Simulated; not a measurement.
A geometry from early in the relaxation of CH4 on monolayer 1H MoS2, one in a 3x3 cell, started at the site 'over Mo at depth 1.6 Å'.

Host crystal: monolayer 1H MoS2, with a band gap (PBE, scalar-relativistic without spin-orbit coupling).

```
CELL_PARAMETERS angstrom
      9.55396     0.00000     0.00000
     -4.77698     8.27397     0.00000
      0.00000     0.00000    22.50000
ATOMIC_POSITIONS crystal
  Mo 0.11111 0.22222 0.50000
  Mo 0.11111 0.55556 0.50000
  Mo 0.11111 0.88889 0.50000
  Mo 0.44444 0.22222 0.50000
  Mo 0.44444 0.55556 0.50000
  Mo 0.44444 0.88889 0.50000
  Mo 0.77778 0.22222 0.50000
  Mo 0.77778 0.55556 0.50000
  Mo 0.77778 0.88889 0.50000
  S  0.22222 0.11111 0.56945
  S  0.22222 0.44444 0.56945
  S  0.22222 0.77778 0.56945
  S  0.55556 0.11111 0.56945
  S  0.55556 0.44444 0.56945
  S  0.55556 0.77778 0.56945
  S  0.88889 0.11111 0.56945
  S  0.88889 0.44444 0.56945
  S  0.88889 0.77778 0.56945
  S  0.22222 0.11111 0.43055
  S  0.22222 0.44444 0.43055
  S  0.22222 0.77778 0.43055
  S  0.55556 0.11111 0.43055
  S  0.55556 0.44444 0.43055
  S  0.55556 0.77778 0.43055
  S  0.88889 0.11111 0.43055
  S  0.88889 0.44444 0.43055
  S  0.88889 0.77778 0.43055
  C  0.11111 0.22222 0.66279
  H  0.21892 0.22222 0.64679
  H  0.11111 0.33003 0.64679
  H  0.00330 0.11441 0.64679
  H  0.11111 0.22222 0.71123
```

Set-up: 32 atoms; mesh 2x2x1; 0.01 eV smearing; dipole correction on; one frame; no symmetry held; no spin, no spin-orbit, no U.

Question: Which of the free atoms feel forces over three tenths of the largest in PBE with D3(BJ) dispersion, and what are they? Held atoms (counted from 1): 5.

Answer: 

| atom | Fx (eV/Å) | Fy | Fz |
|---|---|---|---|
| C28 | 0.00 | 0.00 | 1.85 |
| S10 | 0.65 | -0.59 | -1.38 |
| S11 | 0.19 | 0.85 | -1.38 |
| S16 | -0.83 | -0.26 | -1.38 |
| H29 | -0.18 | 0.32 | 0.60 |
| H30 | -0.19 | -0.32 | 0.60 |
| H31 | 0.37 | 0.00 | 0.60 |
